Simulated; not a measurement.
Total energies of slabs of the (110) face of rutile TiO2 (19.463 Å² a face), relaxed in the 1x1 cell at growing thickness on one mesh; they count from the potentials' own zero. For a series of one composition E(N) = N·e + 2γA once the faces are apart.

These are PBE (plane waves to 420 eV, PAW) values and carry that method's errors.

| slab | atoms N | E (eV) |
|---|---|---|
| 12 atoms | 12 | -14553.960 |
| 18 atoms | 18 | -21830.261 |
| 24 atoms | 24 | ? |
| 30 atoms | 30 | -36385.266 |
| 36 atoms | 36 | -43662.980 |
| 48 atoms | 48 | -58217.574 |

Question: Fit a straight line y = a·x + b by least squares to the 5 complete rows (x: atoms N; y: E (eV)).

Answer: the means are x̄ = 28.8000000 and ȳ = -34930.00820; Σ(x − x̄)² = 820.80 and Σ(x − x̄)(y − ȳ) = -995539.849, so a = -1212.88968 and b = ȳ − a·x̄ = 1.2146. The largest residual is 0.5387. The residuals aren't random: slabs with an even number of layers (6 atoms each) lie below the line and those with an odd number above it, most strongly when thin. So the slope is only roughly the bulk energy an atom, and the line's γ = b/2A = 0.50 J/m² (1 eV/Å² = 16.02 J/m²) is skewed by this swing; the thickest slab against a separate bulk run gives 0.36 J/m².

Question: What does the line predict for the withheld row, 24 atoms, and what did the calculation give?

Answer: the line gives -29108.138; the calculation gave -29108.415, a miss of -0.277 eV. Its sign fits the swing between even and odd slabs: this one has four layers and lies below the line like the other even ones.
